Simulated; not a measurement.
A structure of C 3C slid on a shuffle plane off equilibrium:

```xyz
12
Lattice="2.5255 0.0000 0.0000 -1.2627 2.1871 0.0000 1.0102 0.0000 12.3722" Properties=species:S:1:pos:R:3 pbc="T T T"
C      0.0000     0.0000     0.0000
C      0.0000     0.0000     1.5465
C      0.0000     1.4581     2.0620
C      0.0000     1.4581     3.6086
C      0.0000     2.9162     4.1241
C      0.0000     2.9162     5.6706
C      0.0000     0.0000     6.1861
C      0.0000     0.0000     7.7326
C      0.0000     1.4581     8.2481
C      0.0000     1.4581     9.7947
C      0.0000     2.9162    10.3102
C      1.0102     2.9162    11.8567
```

Calculation: PBE (plane waves to 420 eV, PAW). Spin–orbit coupling is left out. Its k-point mesh 9×9×2, Fermi–Dirac width 0.01 eV.

Problem. What forces act on the atoms (eV/Å, in the order given)?

Solution. 
```json
[
 {"atom": "C1", "Fx": "0.006", "Fy": "-0.761", "Fz": "0.385"},
 {"atom": "C2", "Fx": "-0.357", "Fy": "-0.268", "Fz": "0.431"},
 {"atom": "C3", "Fx": "0.003", "Fy": "-0.020", "Fz": "-0.079"},
 {"atom": "C4", "Fx": "-0.035", "Fy": "-0.010", "Fz": "0.072"},
 {"atom": "C5", "Fx": "-0.001", "Fy": "-0.001", "Fz": "-0.057"},
 {"atom": "C6", "Fx": "0.001", "Fy": "0.001", "Fz": "0.057"},
 {"atom": "C7", "Fx": "0.035", "Fy": "0.010", "Fz": "-0.072"},
 {"atom": "C8", "Fx": "-0.003", "Fy": "0.020", "Fz": "0.079"},
 {"atom": "C9", "Fx": "0.357", "Fy": "0.268", "Fz": "-0.431"},
 {"atom": "C10", "Fx": "-0.006", "Fy": "0.761", "Fz": "-0.385"},
 {"atom": "C11", "Fx": "3.832", "Fy": "0.041", "Fz": "-2.408"},
 {"atom": "C12", "Fx": "-3.832", "Fy": "-0.041", "Fz": "2.408"}
]
```
